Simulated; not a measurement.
Results of LDA (PAW) for Nb₃Au (Cmmm, No. 65, 4 atoms in the cell; start mp-1220645).

Numerical settings: plane-wave cutoff 520 eV, 20×20×6 k mesh (along the axes of the cell as run), Fermi–Dirac smearing 0.05 eV, no spin polarisation, scalar-relativistic PAW data made under PBE.

Cell (relaxed at this level):

Space group Cmmm (No. 65); a = 3.4057 Å, b = 4.3179 Å, c = 9.1835 Å, α = 90.00°, β = 90.00°, γ = 90.00°

| atom | site | symmetry | x | y | z |
|---|---|---|---|---|---|
| Nb | 4l | mm2 | 0.0000 | 0.5000 | 0.2482 |
| Nb | 2d | mmm | 0.5000 | 0.5000 | 0.5000 |
| Au | 2a | mmm | 0.0000 | 0.0000 | 0.0000 |
(The calculation used a cell of 4 atoms; values per cell refer to that cell.)

Q: Give the computed bulk modulus B0.

A: 
- bulk modulus B0: 202 GPa

Note: the run has no spin polarisation, so it can have missed a magnetic state; the bulk modulus is −V dP/dV from two relaxed cells at ±2 % in volume; the relaxation could not lower the start's symmetry, so the cell can be a saddle point above a distorted one.

Spin–orbit coupling is not included; it can shift volumes and moduli of such heavy elements.

Cost on a shared machine: roughly 7 core-minutes for the relaxation at zero pressure, without the two further cells that the bulk modulus needs.

A start named mp-… is a Materials Project structure, which need not be a measured phase.

The program is a quantum-chemistry and plane-wave code.
